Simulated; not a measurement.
A hypothetical phase is included: elements placed on a structure type, which no database files for this compound.

By PBEsol, each system below comes out a metal.

G/A = (e²/h) × open channels of both spins per area, as a mean over 0.1 eV about the Fermi level, without spin-orbit coupling, for the cells as given.

A. CoSi2 (P6/mmm, not sure to be the ambient phase, 3 atoms a cell, 21.5 Å³ an atom, -11 GPa at this level), current normal to (001), imposed ferromagnetic order
B. Hf (P6_3/mmc, hcp (Mg type), 2 atoms a cell, 22.3 Å³ an atom, -3 GPa at this level), current normal to (100)
C. Cr (Im-3m, bcc (W type), 2 atoms a cell, 13.1 Å³ an atom, -22 GPa at this level), current normal to (001), imposed antiferromagnetic (compensated) order

Task: Rank these by ballistic conductance per area (highest first), as PBEsol run with an electronic-structure code gives it.

Result: A (0.71 × 10¹⁵ S/m²), B (0.51 × 10¹⁵ S/m²), C (0.41 × 10¹⁵ S/m²)
